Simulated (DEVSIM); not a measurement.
Schottky contact on n-type In0.49Ga0.51P

Structure: Schottky contact on n-type In0.49Ga0.51P, at 400 K.

```csv
layer (left to right),material,thickness (μm),Nd (cm⁻³),τn (s),τp (s)
1,In0.49Ga0.51P,1.30,9.5e15,4.2e-9,4.2e-9
```

Left contact: Schottky, work function 5.05 eV, emission velocity 3.6e6 cm/s. Right contact: ohmic. Voltage is applied to the left contact. Recombination: SRH at mid-gap, Auger. Mobility is constant in doping.

This is a model device: material constants are rounded textbook-type values typed into the input, and sizes, dopings and lifetimes were drawn at random. Values at 300 K; Nc and Nv go as T^1.5, mobilities as T to minus their exponent, the gap by Varshni's rule with the affinity fixed.

```tsv
parameter	In0.49Ga0.51P
gap (eV)	1.89
affinity (eV)	4
permittivity	11.8
Nc (cm⁻³)	9e17
Nv (cm⁻³)	1.3e19
μn (cm²/Vs)	1500
μp (cm²/Vs)	80
T exponent of μn	1.66
T exponent of μp	2
Cn (cm⁶/s)	3e-30
Cp (cm⁶/s)	3e-30
Varshni α (eV/K)	0.0005
Varshni β (K)	250
```

DEVSIM, 1D drift-diffusion, Boltzmann statistics, complete ionisation; no tunnelling, impact ionisation, image-force lowering or self-heating. Metal contacts follow the ideal Schottky-Mott rule: no Fermi-level pinning, no interface dipoles.

| Property | Value |
|---|---|
| Potential step across the device at zero bias | 0.878 V |
| Largest field in the device at zero bias | 50000 V/cm |
| Dark forward voltage at 1 A/cm² | 0.587 V |
| Dark forward voltage at 100 A/cm² | 0.758 V |

Small-signal capacitance in reverse bias (quasi-static):

```csv
V (V),C (nF/cm²)
-0.4,25.3
-1,20.8
-2,16.7
-3,14.4
-4,12.8
-6,10.8
-8,9.48
-10,8.58
-13,8.07
-16,8.04
-20,8.04
```

Dark forward current:

(V (V), J (A/cm²)): (0.05, 1.4e-7); (0.10, 7.5e-7); (0.15, 3.3e-6); (0.20, 1.4e-5); (0.25, 6.1e-5); (0.30, 0.00026); (0.35, 0.0011); (0.40, 0.0046); (0.45, 0.020); (0.50, 0.083); (0.55, 0.35); (0.60, 1.5); (0.65, 6.1); (0.70, 24); (0.75, 84); (0.80, 230); (0.85, 490); (0.90, 830); (0.95, 1200); (1.00, 1700); (1.05, 2100)
